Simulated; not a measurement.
**Carrier properties of MoS$_{2}$ under load (space group R3m)**

Consider the following.

```
CELL_PARAMETERS angstrom
      1.56067     0.90105     5.66382
     -1.56067     0.90105     5.66382
      0.00000    -1.80210     5.66382
ATOMIC_POSITIONS crystal
  Mo 0.99972 0.99972 0.99972
  S  0.42453 0.42453 0.42453
  S  0.24177 0.24177 0.24177
```

The numbers are results of PBEsol+D3BJ with spin-orbit coupling, rigid bands (plane waves, PAW), not measurements. Condition of this run: uniaxial stress zz = 2 GPa (compression positive) (the target of the relaxation). Geometry: cell and atoms relaxed with PBEsol+d3bj, then loaded as said.

The band gap is 0.35 eV, the electron conductivity mass (300 K, dilute) comes out as 0.66 (x), 0.66 (y), 0.44 (z) mₑ and the hole conductivity mass (300 K, dilute) is 0.38 (x), 0.38 (y), 1.39 (z) mₑ. The effective density of states N_c (300 K) is 3.8e19 cm⁻³. The effective density of states N_v (300 K) is 1.1e19 cm⁻³ and the density-of-states mass, electrons comes out as 1.32 mₑ. The density-of-states mass, holes is 0.57 mₑ. The Seebeck coefficient, n-type 1e19 cm⁻³, 300 K is -353 μV/K, the best n-type power factor at 300 K for τ = 10 fs (best axis; densities from 1e16 to 1e21 cm⁻³ tried, whether or not they can be reached) is 23 μW/(cm·K²) at 3e20 cm⁻³ and the Seebeck coefficient, p-type 1e19 cm⁻³, 300 K is 230 μV/K. The best p-type power factor at 300 K for τ = 10 fs (best axis; densities from 1e16 to 1e21 cm⁻³ tried, whether or not they can be reached) comes out as 4.7 μW/(cm·K²) at 3e19 cm⁻³.

Rigid bands; masses and Seebeck coefficients take one relaxation time τ for all states and one kind of carrier; polarons and phonon drag are left out. Geometry: cell and atoms relaxed with PBEsol+D3(BJ).

PBEsol with a dispersion correction tends to overbind, so the cell can be several per cent short, in bad cases over ten, which usually narrows a gap: MoS2 under load (space group R3m).
